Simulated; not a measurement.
## Zr on the S site (Zr_S) in monolayer 1T ZrS2

Calculation: PBE, PAW (plane waves to 420 eV). Cell and caveats: 48-site cell; 3×3×1 Γ-centred k-points; start: the S site; energies good to tenths of an eV.

Neighbours after relaxation, in Å: of the Zr atom: S 2.43, S 2.43, Zr 3.10, Zr 3.10, Zr 3.43.

Formation energies E_f are those of the neutral cell. Chemical conditions: S-richest allowed (Δμ(S) = -0.26 eV, Δμ(Zr) = -4.19 eV, bounded by ZrS3 (P2_1/m); only phases computed here count, gases as isolated molecules at 0 K); Zr-rich (Δμ(S) = -2.35 eV, Δμ(Zr) = 0.00 eV; only phases computed here count, gases as isolated molecules at 0 K). Reference phases: S: S8 molecule in a box, Zr: hcp Zr.

In at least one state atoms left their starting sites on relaxation (a large move, or an atom on the emptied site), so the name describes the start.

```csv
charge,moment (μB),point group,largest move off a lattice site (Å),"E_f, S-richest allowed (eV)","E_f, Zr-rich (eV)"
0,not spin-polarised,Cs,1.69,7.76,1.48
```

Point groups are those of the whole cell at tolerances of 0.03 and 0.1 Å ("near" where only the looser one holds); none is given for unsettled states.

All states together cost around 3 core-hours (rough).
